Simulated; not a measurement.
What uniaxial strain ε_xx = −2.85 % does to LiBr

Start from LiBr in the rock salt structure (space group Fm-3m, No. 225; a = 5.511 Å). Axes: x, y, z lie along the cube axes.

Modification: uniaxial strain ε_xx = −2.85 %, all other strain components held at zero; the atoms relax in the strained cell.

Calculations: PBE (PAW; 420 eV plane waves; no spin-orbit coupling). Settings: 10×10×10 k-points, 0.05 eV Fermi–Dirac smearing.

* **Volume per atom**: 20.33 Å³ (base 20.92 Å³)
* **Shortest interatomic distance**: 267.7 pm (base 275.6 pm)
* **Energy relative to the base (free energy F)**: +2.5 meV/atom
* **Pressure (mean of the normal stresses, compression positive)**: 0.84 GPa (base 0.00 GPa)
* **Band gap**: 5.01 eV (base 4.91 eV)
* **Gap character**: direct at Γ
* **Valence-band top at Γ (three highest levels, from the VBM)**: 0.00, 0.00, -0.09 eV
* **Valley order (the lowest conduction-band minima on the path, energy above the VBM, named in the base's zone)**: Γ 5.01 eV; L along [1-1-1] 5.61 eV; X along [100] 6.22 eV; X along [001] 6.27 eV (base Γ 4.91 eV; L along ⟨111⟩ 5.62 eV; X along ⟨100⟩ 6.23 eV)
* **Stress (xx, yy, zz, yz, xz, xy; compression positive)**: (1.44, 0.54, 0.54, 0.00, 0.00, 0.00) GPa

Cost of the whole job for the changed cell (relaxation, final SCF and bands): about 8 core-seconds (a rough figure).

No phonon test of stability was made. Labels are those of the standard path for the cell's own space group.
